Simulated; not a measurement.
Results of HSE06 (PAW) for GaAsO4 (P3₁21, No. 152).

Run with plane-wave cutoff 460 eV, 6×6×2 k mesh (along the axes of the cell as run), Fermi–Dirac smearing 0.01 eV, scalar-relativistic PAW data made under PBE.

Computed at the level's own relaxed cell.

Problem. Predict the band gap, smallest direct gap on the k points sampled, lattice constant a and lattice parameter c.

Solution. 
- band gap: 5.44 eV (on the SCF k mesh) (indirect)
- smallest direct gap on the k points sampled: 5.54 eV
- lattice constant a: 5.087 Å
- lattice parameter c: 11.496 Å

Note: the relaxation could not lower the start's symmetry, so the cell can be a saddle point above a distorted one.

Spin–orbit coupling is not included.

Computed values are for the static lattice.
